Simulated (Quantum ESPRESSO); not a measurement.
Quantum ESPRESSO 7.5, DFT, PBE, plane waves, PseudoDojo 0.5 standard norm-conserving PBE (local tails restored to the Coulomb form): WS2 sheet, 2x2, atoms displaced (W4S8), 12 atoms. Basis and mesh were picked for this test and aren't claimed converged.

```json
{
  "cell": "6.30, 6.30, 13.14 Å; 90, 90, 120°",
  "distance_to_the_nearest_atom": "2.22 to 2.42 Å",
  "task": "scf",
  "k mesh": "3×3×1",
  "ecutwfc": "74 Ry",
  "ecutrho": "296 Ry",
  "occupations": "fixed",
  "conv_thr": "1.2e-08 Ry",
  "tprnfor": "true",
  "tstress": "false",
  "k-point pools (-nk)": "2",
  "diagonalization": "david (default)",
  "mixing_ndim": "8 (default)",
  "k-points computed": "5",
  "bands": "52",
  "electrons": "104",
  "G-vectors of the density": "262311",
  "FFT grid": "72×72×135"
}
```

One run each.

All on 8 ranks. The settings tried:
- mixing_mode = local-TF, mixing_beta = 0.1
- mixing_mode = plain (default), mixing_beta = 0.7 (default)
- mixing_mode = plain, mixing_beta = 0.2
- mixing_mode = TF, mixing_beta = 0.2
- mixing_mode = plain, mixing_beta = 0.4
- mixing_mode = TF, mixing_beta = 0.1
- mixing_mode = TF, mixing_beta = 0.4
- mixing_mode = plain, mixing_beta = 1
- mixing_mode = plain, mixing_beta = 0.1
- mixing_mode = TF, mixing_beta = 0.7
- mixing_mode = TF, mixing_beta = 1

**Question.** Which settings need the fewest SCF iterations, which the most, and do any fail to converge?

**Answer.** Fewest SCF iterations, with those close behind: mixing_mode = plain (default), mixing_beta = 0.7 (default) (17); mixing_mode = plain, mixing_beta = 0.4 (18). Most among those that reach the base run's result: mixing_mode = TF, mixing_beta = 0.1 (72). All converged.

```json
[
 {"setting": "mixing_mode = plain (default), mixing_beta = 0.7 (default)", "SCF iterations": "17", "end": "converged"},
 {"setting": "mixing_mode = plain, mixing_beta = 0.4", "SCF iterations": "18", "end": "converged"},
 {"setting": "mixing_mode = plain, mixing_beta = 1", "SCF iterations": "23", "end": "converged"},
 {"setting": "mixing_mode = TF, mixing_beta = 1", "SCF iterations": "29", "end": "converged"},
 {"setting": "mixing_mode = TF, mixing_beta = 0.7", "SCF iterations": "35", "end": "converged"},
 {"setting": "mixing_mode = plain, mixing_beta = 0.2", "SCF iterations": "36", "end": "converged"},
 {"setting": "mixing_mode = TF, mixing_beta = 0.4", "SCF iterations": "37", "end": "converged"},
 {"setting": "mixing_mode = local-TF, mixing_beta = 0.1", "SCF iterations": "38", "end": "converged"},
 {"setting": "mixing_mode = plain, mixing_beta = 0.1", "SCF iterations": "39", "end": "converged"},
 {"setting": "mixing_mode = TF, mixing_beta = 0.2", "SCF iterations": "57", "end": "converged"},
 {"setting": "mixing_mode = TF, mixing_beta = 0.1", "SCF iterations": "72", "end": "converged"}
]
```

6 planned settings were not run, for want of time.
